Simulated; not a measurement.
Consider Al-vacancy pair (Al on one host Ti site, one O site vacant) in tetragonal SrTiO3, charge state +1. Computed with PBE, PAW (plane waves to 420 eV).

Settings: 80 host sites, the relaxed PBE lattice, one k-point at (0.250, 0.250, 0.250), smearing 0.01 eV, spin-restricted, no image-charge correction. Energies are static. The charge state is imposed; whether it is stable for some Fermi level was not computed. Forms of the defect that were not tried may lie lower. The start lies 0.15 eV above the lowest site run (PBE).

Barriers: single points on a 2×2×2 k-point mesh shifted by half a step at the bands' geometries.

Relaxed starting cell (atoms counted from 1):

```yaml
crystal:
  lattice:
    - [11.11060, 0.00000, 0.00000]
    - [0.00000, 11.11060, 0.00000]
    - [0.00000, 0.00000, 7.89363]
  atoms:
    - { symbol: Sr, position: [0.24988, 0.00083, 0.26123] }
    - { symbol: Sr, position: [0.25038, 0.49478, 0.25624] }
    - { symbol: Sr, position: [0.75466, 0.99657, 0.25620] }
    - { symbol: Sr, position: [0.75167, 0.49908, 0.25521] }
    - { symbol: Sr, position: [0.00088, 0.24465, 0.25767] }
    - { symbol: Sr, position: [0.99831, 0.74930, 0.25993] }
    - { symbol: Sr, position: [0.49911, 0.24683, 0.25662] }
    - { symbol: Sr, position: [0.50437, 0.74861, 0.25806] }
    - { symbol: Al, position: [0.98686, 0.01300, 0.99985] }
    - { symbol: Ti, position: [0.99895, 0.49675, 0.00874] }
    - { symbol: Ti, position: [0.49987, 0.99801, 0.00884] }
    - { symbol: Ti, position: [0.50449, 0.49306, 0.00966] }
    - { symbol: Ti, position: [0.24861, 0.24194, 0.00685] }
    - { symbol: Ti, position: [0.26123, 0.73882, 0.00146] }
    - { symbol: Ti, position: [0.75057, 0.24563, 0.00958] }
    - { symbol: Ti, position: [0.75589, 0.74878, 0.00683] }
    - { symbol: O, position: [0.25346, 0.24442, 0.24605] }
    - { symbol: O, position: [0.24591, 0.75492, 0.24162] }
    - { symbol: O, position: [0.75592, 0.24318, 0.24651] }
    - { symbol: O, position: [0.75602, 0.74616, 0.24652] }
    - { symbol: O, position: [0.00465, 0.99770, 0.23618] }
    - { symbol: O, position: [0.99576, 0.51003, 0.24591] }
    - { symbol: O, position: [0.49374, 0.00816, 0.24556] }
    - { symbol: O, position: [0.49295, 0.51027, 0.24715] }
    - { symbol: O, position: [0.12278, 0.37630, 0.00741] }
    - { symbol: O, position: [0.62291, 0.37351, 0.01178] }
    - { symbol: O, position: [0.61954, 0.87440, 0.00793] }
    - { symbol: O, position: [0.12924, 0.11348, 0.99566] }
    - { symbol: O, position: [0.11997, 0.63974, 0.99525] }
    - { symbol: O, position: [0.62700, 0.12400, 0.99500] }
    - { symbol: O, position: [0.62616, 0.62508, 0.99612] }
    - { symbol: O, position: [0.37211, 0.38120, 0.99897] }
    - { symbol: O, position: [0.35764, 0.88727, 0.99894] }
    - { symbol: O, position: [0.87269, 0.37975, 0.99992] }
    - { symbol: O, position: [0.88322, 0.87595, 0.99768] }
    - { symbol: O, position: [0.37941, 0.13343, 0.98342] }
    - { symbol: O, position: [0.37718, 0.62987, 0.98409] }
    - { symbol: O, position: [0.87637, 0.13036, 0.98386] }
    - { symbol: O, position: [0.87306, 0.62619, 0.98224] }
    - { symbol: Sr, position: [0.99988, 0.24926, 0.75274] }
    - { symbol: Sr, position: [0.99557, 0.74527, 0.74885] }
    - { symbol: Sr, position: [0.49992, 0.24785, 0.75504] }
    - { symbol: Sr, position: [0.50584, 0.74782, 0.75192] }
    - { symbol: Sr, position: [0.25313, 0.00298, 0.74697] }
    - { symbol: Sr, position: [0.24948, 0.49329, 0.75264] }
    - { symbol: Sr, position: [0.74960, 0.99716, 0.75391] }
    - { symbol: Sr, position: [0.75011, 0.49848, 0.75634] }
    - { symbol: Ti, position: [0.24887, 0.24761, 0.50747] }
    - { symbol: Ti, position: [0.24799, 0.74751, 0.50796] }
    - { symbol: Ti, position: [0.74934, 0.24589, 0.50896] }
    - { symbol: Ti, position: [0.74926, 0.74718, 0.50731] }
    - { symbol: Ti, position: [0.00242, 0.99428, 0.50894] }
    - { symbol: Ti, position: [0.99944, 0.49570, 0.50723] }
    - { symbol: Ti, position: [0.50012, 0.99582, 0.50770] }
    - { symbol: Ti, position: [0.50099, 0.49561, 0.50758] }
    - { symbol: O, position: [0.01173, 0.98850, 0.75850] }
    - { symbol: O, position: [0.00616, 0.49472, 0.74590] }
    - { symbol: O, position: [0.50480, 0.99400, 0.74622] }
    - { symbol: O, position: [0.50553, 0.49501, 0.74640] }
    - { symbol: O, position: [0.24340, 0.25805, 0.74651] }
    - { symbol: O, position: [0.23691, 0.76702, 0.75360] }
    - { symbol: O, position: [0.74470, 0.25955, 0.74603] }
    - { symbol: O, position: [0.74396, 0.75954, 0.74601] }
    - { symbol: O, position: [0.37212, 0.12459, 0.50733] }
    - { symbol: O, position: [0.36955, 0.62663, 0.51041] }
    - { symbol: O, position: [0.87378, 0.12216, 0.50887] }
    - { symbol: O, position: [0.87149, 0.62368, 0.50816] }
    - { symbol: O, position: [0.37784, 0.37454, 0.49608] }
    - { symbol: O, position: [0.37948, 0.87363, 0.49656] }
    - { symbol: O, position: [0.87972, 0.37299, 0.49446] }
    - { symbol: O, position: [0.87977, 0.87353, 0.49882] }
    - { symbol: O, position: [0.12138, 0.13085, 0.50096] }
    - { symbol: O, position: [0.12184, 0.63182, 0.50033] }
    - { symbol: O, position: [0.62239, 0.13062, 0.49951] }
    - { symbol: O, position: [0.62099, 0.63174, 0.49889] }
    - { symbol: O, position: [0.12921, 0.38104, 0.48381] }
    - { symbol: O, position: [0.12987, 0.88210, 0.49007] }
    - { symbol: O, position: [0.62852, 0.38122, 0.48256] }
    - { symbol: O, position: [0.62960, 0.88117, 0.48312] }
```
Cell charge +1.

End state 1 differs by these moves (Å; atoms that move under 0.15 Å are left out):

| atom | element | Δx | Δy | Δz |
|---|---|---|---|---|
| 9 | Al | 0.15 | -0.16 | 0.04 |
| 10 | Ti | -0.12 | -0.11 | -0.04 |
| 14 | Ti | -0.01 | 0.27 | 0.03 |
| 17 | O | -0.11 | 0.03 | 0.10 |
| 18 | O | -0.16 | -0.26 | 0.09 |
| 19 | O | -0.19 | -0.04 | 0.09 |
| 20 | O | -0.12 | 0.01 | 0.10 |
| 21 | O | -0.01 | 0.05 | 0.15 |
| 22 | O | 0.25 | 0.06 | 0.06 |
| 23 | O | 0.20 | -0.02 | 0.11 |
| 24 | O | 0.13 | -0.08 | 0.09 |
| 25 | O | 0.11 | 0.14 | 0.00 |
| 29 | O | -0.02 | 2.49 | 0.10 |
| 32 | O | 0.08 | -0.13 | 0.13 |
| 33 | O | 0.19 | -0.15 | 0.25 |
| 34 | O | 0.02 | -0.06 | 0.24 |
| 35 | O | -0.13 | 0.05 | 0.12 |
| 36 | O | -0.05 | -0.12 | 0.24 |
| 37 | O | -0.19 | -0.13 | 0.20 |
| 38 | O | 0.00 | -0.05 | 0.19 |
| 39 | O | 0.19 | 0.07 | 0.25 |
| 53 | Ti | 0.07 | 0.10 | -0.09 |
| 56 | O | -0.16 | 0.09 | -0.01 |
| 57 | O | -0.10 | 0.06 | 0.17 |
| 58 | O | -0.21 | -0.06 | 0.12 |
| 60 | O | 0.12 | -0.08 | 0.10 |
| 61 | O | 0.14 | -0.20 | 0.09 |
| 62 | O | 0.19 | 0.00 | 0.11 |
| 63 | O | 0.14 | -0.11 | 0.10 |
| 73 | O | -0.01 | -0.07 | 0.20 |
| 74 | O | -0.01 | -0.07 | 0.23 |
| 76 | O | -0.04 | -0.07 | 0.23 |
| 77 | O | -0.05 | -0.09 | 0.13 |
| 78 | O | -0.03 | -0.07 | 0.22 |
| 79 | O | -0.06 | -0.09 | 0.25 |

Problem. What is the computed forward and backward barriers to end state 1 (PBE, PAW)?

Solution. forward 0.53 eV, backward 0.41 eV; at the saddle point atom 29 has neighbours Ti at 1.78 Å. The saddle point's order was not checked.

End state 2 differs by these moves (Å; atoms that move under 0.15 Å are left out):

```json
[
 {"atom": "9", "element": "Al", "Δx": "0.16", "Δy": "-0.13", "Δz": "0.02"},
 {"atom": "11", "element": "Ti", "Δx": "0.14", "Δy": "0.14", "Δz": "-0.11"},
 {"atom": "14", "element": "Ti", "Δx": "-0.27", "Δy": "0.01", "Δz": "-0.05"},
 {"atom": "15", "element": "Ti", "Δx": "0.10", "Δy": "0.05", "Δz": "-0.12"},
 {"atom": "19", "element": "O", "Δx": "-0.23", "Δy": "-0.06", "Δz": "0.07"},
 {"atom": "21", "element": "O", "Δx": "-0.02", "Δy": "0.07", "Δz": "0.13"},
 {"atom": "22", "element": "O", "Δx": "0.18", "Δy": "0.03", "Δz": "0.09"},
 {"atom": "24", "element": "O", "Δx": "0.12", "Δy": "-0.07", "Δz": "0.08"},
 {"atom": "28", "element": "O", "Δx": "-0.09", "Δy": "0.16", "Δz": "0.02"},
 {"atom": "29", "element": "O", "Δx": "0.07", "Δy": "-0.18", "Δz": "-0.12"},
 {"atom": "33", "element": "O", "Δx": "-2.48", "Δy": "-0.07", "Δz": "0.06"},
 {"atom": "34", "element": "O", "Δx": "0.00", "Δy": "-0.03", "Δz": "0.25"},
 {"atom": "35", "element": "O", "Δx": "-0.10", "Δy": "0.02", "Δz": "0.12"},
 {"atom": "36", "element": "O", "Δx": "-0.12", "Δy": "-0.23", "Δz": "0.23"},
 {"atom": "37", "element": "O", "Δx": "0.06", "Δy": "0.15", "Δz": "0.20"},
 {"atom": "38", "element": "O", "Δx": "-0.01", "Δy": "-0.05", "Δz": "0.18"},
 {"atom": "39", "element": "O", "Δx": "0.06", "Δy": "0.02", "Δz": "0.21"},
 {"atom": "50", "element": "Ti", "Δx": "0.04", "Δy": "0.09", "Δz": "-0.13"},
 {"atom": "53", "element": "Ti", "Δx": "0.06", "Δy": "0.11", "Δz": "-0.11"},
 {"atom": "56", "element": "O", "Δx": "-0.18", "Δy": "0.09", "Δz": "-0.02"},
 {"atom": "57", "element": "O", "Δx": "-0.21", "Δy": "-0.08", "Δz": "0.11"},
 {"atom": "58", "element": "O", "Δx": "-0.28", "Δy": "-0.13", "Δz": "0.15"},
 {"atom": "59", "element": "O", "Δx": "-0.14", "Δy": "0.03", "Δz": "0.08"},
 {"atom": "60", "element": "O", "Δx": "0.13", "Δy": "-0.05", "Δz": "0.09"},
 {"atom": "61", "element": "O", "Δx": "0.32", "Δy": "0.00", "Δz": "0.06"},
 {"atom": "62", "element": "O", "Δx": "0.18", "Δy": "0.01", "Δz": "0.09"},
 {"atom": "73", "element": "O", "Δx": "0.03", "Δy": "-0.07", "Δz": "0.22"},
 {"atom": "74", "element": "O", "Δx": "-0.03", "Δy": "-0.10", "Δz": "0.21"},
 {"atom": "76", "element": "O", "Δx": "-0.05", "Δy": "-0.07", "Δz": "0.20"},
 {"atom": "77", "element": "O", "Δx": "-0.07", "Δy": "-0.09", "Δz": "0.12"},
 {"atom": "78", "element": "O", "Δx": "-0.07", "Δy": "-0.09", "Δz": "0.21"},
 {"atom": "79", "element": "O", "Δx": "-0.07", "Δy": "-0.08", "Δz": "0.20"}
]
```

Problem. Give the forward and backward barriers to end state 2 at the level PBE, PAW.

Solution. forward 0.53 eV, backward 0.42 eV; at the saddle point atom 33 has neighbours Ti at 1.78 Å. The saddle point's order was not checked.
